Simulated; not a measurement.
Take AgCl in the rock salt structure (space group Fm-3m, No. 225; a = 5.447 Å) as the base. Axes: x, y, z lie along the cube axes.

The values are results of PBEsol, no spin-orbit coupling, not measurements.

For the base:

```
Property            Value
---------------  --------
Volume per atom  20.21 Å³
Band gap          0.72 eV
```

Perturbation: biaxial strain −0.50 %, plane normal [001], relaxed out of plane (Cartesian); in-plane vectors clamped, the third vector and the atoms free.

How does this affect the volume per atom and band gap?

The volume per atom falls by 0.08 Å³, from 20.21 Å³ to 20.13 Å³; the band gap decreases by 0.037 eV, from 0.72 eV to 0.69 eV.

No phonon test of stability was made.
